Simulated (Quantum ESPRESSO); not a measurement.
A self-consistent single point of RbCl (Fm-3m, 2 atoms in the cell) with Quantum ESPRESSO

Method of the run: PBE, GBRV 1.5 ultrasoft (PBE) pseudopotentials (plane waves; Quantum ESPRESSO).

Input:

```fortran
&control
   calculation = 'scf'
   outdir = './work'
   pseudo_dir = './'
   verbosity = 'high'
   tprnfor = .true.
   tstress = .true.
/
&system
   ibrav = 0
   nat = 2
   ntyp = 2
   ecutwfc = 40
   ecutrho = 200
   occupations = 'smearing'
   smearing = 'fermi-dirac'
   degauss = 0.000734986
/
&electrons
   conv_thr = 1e-8
   mixing_beta = 0.3
/
ATOMIC_SPECIES
Rb    85.4678  rb_pbe_v1.uspp.F.UPF
Cl    35.4500  cl_pbe_v1.4.uspp.F.UPF
ATOMIC_POSITIONS crystal
Rb    0.00000000    0.00000000    0.00000000
Cl    0.50000000    0.50000000    0.50000000
K_POINTS automatic
9 9 9  0 0 0
CELL_PARAMETERS bohr
   0.00000000     6.09935941     6.09935941
   6.09935941     0.00000000     6.09935941
   6.09935941     6.09935941     0.00000000
```

Log, with long lists cut:

```
     Message from routine setup:
     using ibrav=0 with symmetry is DISCOURAGED, use correct ibrav instead
     G-vector sticks info
     --------------------
     sticks:   dense  smooth     PW     G-vecs:    dense   smooth      PW
     Sum        1027     823    253                21595    15593    2637

     bravais-lattice index     =            0
     lattice parameter (alat)  =       8.6258  a.u.
     unit-cell volume          =     453.8190 (a.u.)^3
     number of atoms/cell      =            2
     number of atomic types    =            2
     number of electrons       =        16.00
     number of Kohn-Sham states=           12
     kinetic-energy cutoff     =      40.0000  Ry
     charge density cutoff     =     200.0000  Ry
     scf convergence threshold =      1.0E-08
     mixing beta               =       0.3000
     number of iterations used =            8  plain     mixing
     Exchange-correlation=  SLA  PW   PBX  PBC
                           (   1   4   3   4   0   0   0)

     crystal axes: (cart. coord. in units of alat)
               a(1) = (   0.000000   0.707107   0.707107 )
               a(2) = (   0.707107   0.000000   0.707107 )
               a(3) = (   0.707107   0.707107   0.000000 )

     reciprocal axes: (cart. coord. in units 2 pi/alat)
               b(1) = ( -0.707107  0.707107  0.707107 )
               b(2) = (  0.707107 -0.707107  0.707107 )
               b(3) = (  0.707107  0.707107 -0.707107 )

     ./rb_pbe_v1.uspp.F.UPF
     Pseudo is Ultrasoft + core correction, Zval =  9.0
     Using radial grid of  881 points,  6 beta functions with:
     Q(r) pseudized with  8 coefficients,  rinner =    1.900   1.900   1.900
                                                       1.900   1.900

     ./cl_pbe_v1.4.uspp.F.UPF
     Pseudo is Ultrasoft + core correction, Zval =  7.0
     Using radial grid of  909 points,  6 beta functions with:
     Q(r) pseudized with  8 coefficients,  rinner =    1.300   1.300   1.300
                                                       1.300   1.300

     atomic species   valence    mass     pseudopotential
     Rb                9.00    85.46780     Rb( 1.00)
     Cl                7.00    35.45000     Cl( 1.00)

     48 Sym. Ops., with inversion, found

   Cartesian axes

     site n.     atom                  positions (alat units)
         1        Rb     tau(   1) = (   0.0000000   0.0000000   0.0000000  )
         2        Cl     tau(   2) = (   0.7071068   0.7071068   0.7071068  )

   Crystallographic axes

     site n.     atom                  positions (cryst. coord.)
         1        Rb     tau(   1) = (  0.0000000  0.0000000  0.0000000  )
         2        Cl     tau(   2) = (  0.5000000  0.5000000  0.5000000  )

     number of k points=    35  Fermi-Dirac smearing, width (Ry)=  0.0007
                       cart. coord. in units 2pi/alat
        k(    1) = (   0.0000000   0.0000000   0.0000000), wk =   0.0027435
        k(    2) = (   0.0785674   0.0785674  -0.0785674), wk =   0.0219479
        k(    3) = (   0.1571348   0.1571348  -0.1571348), wk =   0.0219479
   [... 32 lines left out ...]

     Dense  grid:    21595 G-vectors     FFT dimensions: (  40,  40,  40)

     Smooth grid:    15593 G-vectors     FFT dimensions: (  36,  36,  36)

     Initial potential from superposition of free atoms

     starting charge      15.4945, renormalised to      16.0000

     negative rho (up, down):  8.980E-02 0.000E+00

     Self-consistent Calculation

     iteration #  1     ecut=    40.00 Ry     beta= 0.30
     Davidson diagonalization with overlap

---- Real-time Memory Report at c_bands before calling an iterative solver
           114 MiB given to the printing process from OS
            33 MiB allocation reported by mallinfo(arena+hblkhd)
------------------
     ethr =  1.00E-02,  avg # of iterations =  4.3

     Threshold (ethr) on eigenvalues was too large:
     Diagonalizing with lowered threshold

     Davidson diagonalization with overlap

---- Real-time Memory Report at c_bands before calling an iterative solver
           129 MiB given to the printing process from OS
            38 MiB allocation reported by mallinfo(arena+hblkhd)
------------------
     ethr =  4.73E-04,  avg # of iterations =  2.3

     negative rho (up, down):  8.824E-02 0.000E+00

     total energy              =     -86.73347097 Ry
     estimated scf accuracy    <       0.07723204 Ry

     iteration #  2     ecut=    40.00 Ry     beta= 0.30
     Davidson diagonalization with overlap

---- Real-time Memory Report at c_bands before calling an iterative solver
           134 MiB given to the printing process from OS
            42 MiB allocation reported by mallinfo(arena+hblkhd)
------------------
     ethr =  4.83E-04,  avg # of iterations =  1.3

     negative rho (up, down):  8.707E-02 0.000E+00

     total energy              =     -86.72947456 Ry
     estimated scf accuracy    <       0.01751144 Ry

     iteration #  3     ecut=    40.00 Ry     beta= 0.30
     Davidson diagonalization with overlap

---- Real-time Memory Report at c_bands before calling an iterative solver
           134 MiB given to the printing process from OS
            43 MiB allocation reported by mallinfo(arena+hblkhd)
------------------
     ethr =  1.09E-04,  avg # of iterations =  3.5

     negative rho (up, down):  8.700E-02 0.000E+00

     total energy              =     -86.73214381 Ry
     estimated scf accuracy    <       0.00203425 Ry

   [... 4 blocks of this kind left out ...]

     iteration #  8     ecut=    40.00 Ry     beta= 0.30
     Davidson diagonalization with overlap

---- Real-time Memory Report at c_bands before calling an iterative solver
           137 MiB given to the printing process from OS
            45 MiB allocation reported by mallinfo(arena+hblkhd)
------------------
     ethr =  3.16E-09,  avg # of iterations =  2.0

     negative rho (up, down):  8.672E-02 0.000E+00

     total energy              =     -86.73237370 Ry
     estimated scf accuracy    <       0.00000001 Ry

     iteration #  9     ecut=    40.00 Ry     beta= 0.30
     Davidson diagonalization with overlap

---- Real-time Memory Report at c_bands before calling an iterative solver
           137 MiB given to the printing process from OS
            45 MiB allocation reported by mallinfo(arena+hblkhd)
------------------
     ethr =  6.73E-11,  avg # of iterations =  2.1

     negative rho (up, down):  8.672E-02 0.000E+00

     End of self-consistent calculation

          k = 0.0000 0.0000 0.0000 (  1917 PWs)   bands (ev):

   -22.3168 -10.5735  -6.3609  -6.3609  -6.3609   1.4777   1.4777   1.4777
     6.6714   9.4978   9.4978   9.4978

     occupation numbers
     1.0000   1.0000   1.0000   1.0000   1.0000   1.0000   1.0000   1.0000
     0.0000   0.0000   0.0000   0.0000

          k = 0.0786 0.0786-0.0786 (  1940 PWs)   bands (ev):

   -22.3143 -10.5835  -6.3624  -6.3624  -6.3557   1.3400   1.4286   1.4286
     6.9788   9.4031   9.6609   9.6609

     occupation numbers
     1.0000   1.0000   1.0000   1.0000   1.0000   1.0000   1.0000   1.0000
     0.0000   0.0000   0.0000   0.0000

   [... 33 blocks of this kind left out ...]

     the Fermi energy is     3.6071 ev

!    total energy              =     -86.73237373 Ry
     estimated scf accuracy    <          1.8E-09 Ry
     smearing contrib. (-TS)   =       0.00000000 Ry
     internal energy E=F+TS    =     -86.73237373 Ry

     The total energy is F=E-TS. E is the sum of the following terms:
     one-electron contribution =     -19.08780640 Ry
     hartree contribution      =      15.13025450 Ry
     xc contribution           =     -22.65880273 Ry
     ewald contribution        =     -60.11601909 Ry

     convergence has been achieved in   9 iterations

     negative rho (up, down):  8.672E-02 0.000E+00

     Forces acting on atoms (cartesian axes, Ry/au):

     atom    1 type  1   force =     0.00000000    0.00000000    0.00000000
     atom    2 type  2   force =     0.00000000    0.00000000    0.00000000

     Total force =     0.000000     Total SCF correction =     0.000000

     negative rho (up, down):  8.672E-02 0.000E+00
          total   stress  (Ry/bohr**3)                   (kbar)     P=       20.56
   0.00013978   0.00000000   0.00000000           20.56        0.00        0.00
   0.00000000   0.00013978   0.00000000            0.00       20.56        0.00
   0.00000000   0.00000000   0.00013978            0.00        0.00       20.56

   JOB DONE.
```

The run converged in 9 iterations.

The starting cell comes from a database of computed structures (which also holds hypothetical and non-ambient phases and stackings), without a prior relaxation at this level. Its lattice was rescaled by a random factor within 2.5 % of one.
